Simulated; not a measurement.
An input for Pb-slab alone, frozen as in the stack:

Input:
```yaml
crystal:
  lattice:
    - [3.503610289, 0.0, 0.0]
    - [-1.751805144, 3.034215515, 0.0]
    - [0.0, 0.0, 33.111]
  atoms:
    - { symbol: Pb, position: [0.333333333, 0.666666667, 0.475098085] }
    - { symbol: Pb, position: [0.0, 0.0, 0.559372962] }
    - { symbol: Pb, position: [0.666666667, 0.333333333, 0.647597149] }
    - { symbol: Pb, position: [0.333333333, 0.666666667, 0.732213496] }
  symmetry: { detect: true }
basis:
  ecutwfc: 420
  ecutrho_ratio: 4
  xc_grid: 2
kpoints:
  mp_grid: { grid: [15, 15, 1] }
hamiltonian:
  xc: pbe
  dispersion: d3bj
  pseudopotentials: { kind: paw }
scf:
  n_extra_bands: 16
  occupations: { method: fermi_dirac, width: 0.05 }
output:
  forces: true
  eigenvalues: true
efield:
  axis: 3
  dipole_correction: true
```

These are PBE+D3(BJ) (plane waves to 420 eV, PAW) values and carry that method's errors. Spin–orbit coupling is left out. Its k-point mesh 15×15×1, Fermi–Dirac width 0.05 eV. A dipole correction is on.

### Question
What does the end of the output print (band table and long remarks left out, numbers rounded to eight decimals)?

### Answer
```
SCF converged after 6 iterations
Free energy (F): -47626.608077 eV
Harris-Foulkes:  -47626.608077 eV  (|F-HF|=3.57e-9)
Internal energy: -47626.595147 eV  (E = F + TS)
E sigma→0 (E₀):  -47626.601612 eV
Entropy (-TS):   -0.012930 eV (-3.232 meV/atom)
Fermi energy:    1.302205 eV
Dipole field:    D = 0.000030 V/Å  (p = 0.000058 e·Å, saw-weighted, corrected)
Work function:   Φ+ = 3.7863 eV   Φ− = 3.7873 eV
Levels:          The Fermi level and band energies are counted from a zero that moves with the ramp; work functions are not
--- Per-component energies (eV) ---
  E_band       = -685.737814
  E_kinetic    = 1154.385913
  E_local      = -69019.022616  (includes V_loc(G=0)·N_el)
  E_nonlocal   = 1398.095168
  E_hartree    = 33824.195323
  E_xc         = -882.134296
  E_vxc        = -528.603088  (∫ρ·V_xc dr)
  E_paw        = -41622.207481  (= ΣΔE_a)
  E_vpaw       = -1338.940158  (= ΣTr[D̂ρ^β])
  E_aug_tail   = 0.000195  (compensation charges beyond the density's cutoff)
  E_efield     = 0.000000  (sawtooth field / dipole correction)
  E_vefield    = 0.000005  (∫n·V_field dr)
  E_ewald      = 27521.363236
  E_disp       = -1.270589  (pairwise vdW)
  E_smearing   = -0.012930  (= −TS)
  E_closure    = 0.000000  (closes the sum)
  Σ components = -47626.608077   (vs F -47626.608077, Δ=0.00e0)
--- Forces (eV/Å), atoms counted from 1 ---
  atom   1  Pb    0.00000000     0.00000000     0.01800934
  atom   2  Pb     0.00000000    0.00000000     0.00312011
  atom   3  Pb    0.00000000     0.00000000     0.01556823
  atom   4  Pb     0.00000000    0.00000000    -0.03669826
  max |Σ_I F_I| component: 5.76e-7 eV/Å
```

Cost: roughly 22 core-seconds.
